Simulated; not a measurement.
Take Pd in the fcc (Cu type) structure (space group Fm-3m, No. 225; a = 3.945 Å; relaxed with 0.1 eV smearing) as the base. Axes: x, y, z lie along the cube axes.

Method: PBE, PAW, 420 eV (no spin-orbit coupling).

Base values:

- Pressure: 0.0 GPa
- Shortest interatomic distance: 2.790 Å

Modification: tensile biaxial strain of 1.25 % in the plane normal to [111], as in epitaxy on a mismatched substrate; the out-of-plane cell vector and the atoms relax.

Question: How does this affect the pressure, ratio −ε⊥/ε∥ and shortest interatomic distance?

Answer: The pressure (mean of the normal stresses, compression positive) goes from zero to -2.1 GPa; the ratio −ε⊥/ε∥ comes out as 0.88; the shortest interatomic distance drops by 0.009 Å, from 2.790 Å to 2.781 Å.

No phonon test of stability was made. The final runs are not spin-polarised.
